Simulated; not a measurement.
The reference is BeS in the zinc blende structure (space group F-43m, No. 216; a = 4.869 Å). Axes: x, y, z lie along the cube axes.

Computed with r2SCAN, without spin-orbit coupling.

A first run, uniaxial strain ε_xx = −1.09 %, gives secant values C11 ≈ 170 GPa and C12 ≈ 67 GPa from its stress. A second run applies isotropic strain −0.90 %.

Question: What does linear elasticity predict for the bulk modulus −ΔP/(ΔV/V₀) in the second run, and what does the run give?

Answer: Linear elasticity: (C11 + 2 C12)/3 ≈ 100 GPa. The run gives a slightly higher value, which still rounds to 100 GPa at two figures: the crystal stiffens as its volume shrinks, which linear elasticity leaves out.

Stability against distortions was not tested.
